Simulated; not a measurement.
Consider WSi₂ (space group I4/mmm, No. 139).

```yaml
crystal:
  lattice:
    - [-1.60615, 1.60615, 3.90288]
    - [1.60615, -1.60615, 3.90288]
    - [1.60615, 1.60615, -3.90288]
  atoms:
    - { symbol: W, position: [0.00000, 0.00000, 0.00000] }
    - { symbol: Si, position: [0.33486, 0.33486, 0.00000] }
    - { symbol: Si, position: [0.66514, 0.66514, 0.00000] }
```

Calculations: r2SCAN (plane waves to 500 eV, PAW, no spin-orbit coupling), earlier PAW set.

Base values:

```
Item                                Value
-----------------------------  ----------
Density                        9.90 g/cm³
Shortest interatomic distance     2.578 Å
```

One thing is altered: every W is replaced by Mo, then cell and atoms are relaxed.

Tabulated Pauling electronegativity and covalent radius: W 2.36, 1.62 Å; Mo 2.16, 1.54 Å.

Problem. Estimate the effect on the density and shortest interatomic distance.

Solution. The density decreases by 3.60 g/cm³ (9.90 g/cm³ → 6.30 g/cm³); the shortest interatomic distance shrinks by 0.002 Å (2.578 Å → 2.576 Å).

Stability against distortions was not tested. The final runs are not spin-polarised.

The program is a code for electronic structure.
